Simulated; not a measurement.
F on the (111) surface of silicon (2x2 Si adatom at T4; a constructed slab, bottom: 4 F on 4 bottom sites), one in a cell of 52 Å², energies for each. Energies are against ½ F2(g), without zero-point or thermal terms; each row is named by its start (#2, #3: further inequivalent places of a kind).

The numbers are results of PBE (plane waves to 420 eV, PAW), not measurements.

Set-up: 38 atoms, 13.0 Å thick at the start with caps and adatoms under the adsorbate (thin: gaps and levels are the slab's own); mesh 3x3x1; 0.01 eV smearing; dipole correction on; 20 atoms held, the rest relaxed; each run with such symmetry as its start has; spin-polarised, no spin-orbit, no U, no dispersion correction.

A negative adsorption energy means that the adsorbate is more stable on the surface than in its reference. Starts that drift may end in the same place: the bridge start ends on top of the same Si as the first row. The first row's run stayed in a non-magnetic state that lies higher, so that site's adsorption energy is the -4.34 eV of the bridge start, with a moment of 1 μB, not -4.20 eV. Heights count from the host atoms within 0.3 Å of the top one. Moments of ungapped slabs depend on the mesh.

| starting site | E_ads (eV) | height (Å) | nearest host atom (Å) | bonded to | change of the vacuum step (eV) | lateral drift (Å) | moment (μB) |
|---|---|---|---|---|---|---|---|
| top Si | -4.20 | 1.62 | Si 1.62 | Si | 0.36 | 0.0 | 0.0 |
| top Si #2 | -4.43 | 0.26 | Si 1.64 | Si | 0.32 | 0.0 | 1.0 |
| over Si at depth 1.3 Å (the adsorbate broke or entered a bond of the host) | -4.19 | 0.06 | Si 1.64 | Si | 0.22 | 0.1 | 0.8 |
| bridge Si-Si (span 4.5 Å) | -4.34 | 1.62 | Si 1.62 | Si | 0.38 | 2.2 | 1.0 |
